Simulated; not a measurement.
```xyz
20
Lattice="0.0000 0.0106 5.7708 5.9441 0.0000 0.0000 0.0000 8.2906 0.0151" Properties=species:S:1:pos:R:3 pbc="T T T"
La     3.2579     2.0709     0.0825
La     2.6862     6.2303     5.7034
La     5.6583     6.2214     2.9754
La     0.2858     2.0797     2.8104
Lu     0.0001     0.0000     0.0000
Sc     2.9721     0.0053     2.8854
Lu     2.9721     4.1506     2.8929
Sc     0.0000     4.1453     0.0075
O      1.7607     3.6448     1.1132
O      4.1833     4.6563     4.6728
O      1.1521     4.6406     4.0697
O      4.7920     3.6606     1.7162
O      4.7328     0.5057     1.7798
O      1.2113     7.7954     4.0061
O      4.1242     7.8111     4.6092
O      1.8199     0.4900     1.1768
O      5.6785     2.1289     5.1267
O      0.2656     6.1723     0.6592
O      3.2377     6.2689     2.2488
O      2.7064     2.0322     3.5371
```

Levels used, each named beside its values: PBE (plane waves to 420 eV, PAW); HSE06 (plane waves to 420 eV, PAW). Geometries and values that name no level are of the first. Scalar-relativistic, without spin–orbit coupling; PBE gaps are too small against experiment. Its k-point mesh 4×4×3, Fermi–Dirac width 0.01 eV. HSE06 ran on meshes of its own (3×3×2); its edges and gaps are taken over the mesh and over extra points off it, mostly where PBE has its edges.

**Question.** Give the composition and order of this alloy cell, and its volume, bond lengths and gap.

**Answer.** A 20-atom cell of La(Sc,Lu)O3 started in the GdFeO3-type perovskite structure, site fractions Sc 0.500, Lu 0.500, short-range order -1.00 in the first shell of the mixed sites (0 is random, a negative value favours unlike neighbours), space group P2_1/c at the end, an ordered arrangement that its symmetry holds.
- volume per atom = 14.22 Å³
- La–O bonds = 2.646 Å on average, from 2.381 to 2.982 (32)
- La–Sc bonds = 3.596 Å on average, from 3.395 to 3.863 (16)
- La–Lu bonds = 3.596 Å on average, from 3.393 to 3.861 (16)
- Lu–O bonds = 2.221 Å on average, from 2.211 to 2.230 (12)
- check of the structure type = not passed: over a tenth of the atoms count other neighbours than the ideal type within 1.2 times their shortest bond (scaled by covalent radii), so no mixing enthalpy is given
- PBE gap over the mesh and listed points off it = 4.02 eV
- HSE06 gap (3×3×2 mesh) = 6.08 eV
